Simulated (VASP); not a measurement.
## Zr: transverse stress against strain

Zr (hcp, P6_3/mmc, 23.355 Å³/atom and stress up to 0.27 GPa in the relaxed cell, c along z) under a strain ε along a direction in the basal plane (axis x), the other axes held. PBE in VASP (plane waves, PAW), 480 eV, 18×18×10 Γ-centred mesh, Methfessel-Paxton smearing 0.10 eV; ions are relaxed, or left where forces stay under 0.02 eV/Å, within the symmetry of each cell. Stress is positive for a compressed cell.

Here s stands for strain and y for stress zz.

```csv
strain (%),stress zz (GPa)
-3.00,?
-1.50,1.08
-1.00,0.74
-0.50,0.40
0.00,0.07
0.50,-0.27
1.00,-0.60
1.50,-0.93
```

Taking a straight line for y over the 7 complete rows: Means: s 0, y 0.070. About the means, the sum of products is -4.6900 and the sum of squares of s is 7.0000; the slope is their ratio. Least squares gives y = 0.070 - 0.6700·s. Residuals (row less fit): 0.005, 0.000, -0.005, 0.000, -0.005, 0.000, 0.005; standard error 0.004 (degrees of freedom: 5). The slope gives the elastic constant C13 = about 67 GPa.

Problem. Estimate the missing y (s = -3.00); what did the run itself give?

Solution. y = 0.070 - 0.6700 × (-3.0) = 2.080 GPa. The calculation gives 2.13 GPa, 0.050 GPa above the prediction (1.6 % of the range of y in the table). The row lies outside the fitted rows, so this is an extrapolation. The scatter of the fitted rows lies at the last printed digit.

A polynomial of degree 2 through the 12 other runs of the series gives 2.12 there, so most of the miss is curvature that the fit leaves out. In a metal these values are sensitive to mesh and smearing; energies are taken to zero smearing, stresses follow the free energy. The runs aren't spin-polarised. Rows are the converged runs of the series near zero and its far end; series whose fitted rows scatter by over a few per cent of the range, as at a crossing or softening among them, aren't shown in this form, nor equations of state whose B0' disagrees with the runs' pressures. Most that stay on the fit to the last digits aren't either.
